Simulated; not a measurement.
Start from GaAs in the zinc blende structure (space group F-43m, No. 216; a = 5.6028 Å). Axes: x, y, z lie along the cube axes.

All numbers come from LDA, scalar-relativistic without spin-orbit coupling.

Strains are applied to the cell and any free atomic positions relax.

One change was made to it. Results:

The energy hardly moves; the shortest interatomic distance grows by 0.004 Å (2.426 Å → 2.430 Å); the band gap shrinks by 0.05 eV (0.49 eV → 0.44 eV); the valence-band top at Γ (three highest levels, from the VBM) goes from 0.00, 0.00, 0.00 eV to 0.00, 0.00, -0.03 eV.

### Question
Which change produced these results?
A. uniaxial strain ε_zz = +0.50 %
B. uniaxial strain ε_zz = −1.00 %
C. uniaxial strain ε_zz = +2.00 %

### Answer
A, uniaxial strain ε_zz = +0.50 %. For comparison, the band gap in the other runs: uniaxial strain ε_zz = −1.00 % gives 0.53 eV; uniaxial strain ε_zz = +2.00 % gives 0.30 eV.

No phonon test of stability was made. The zero or small gap of GaAs under uniaxial strain ε_zz = +2.00 % can change with the level of theory.
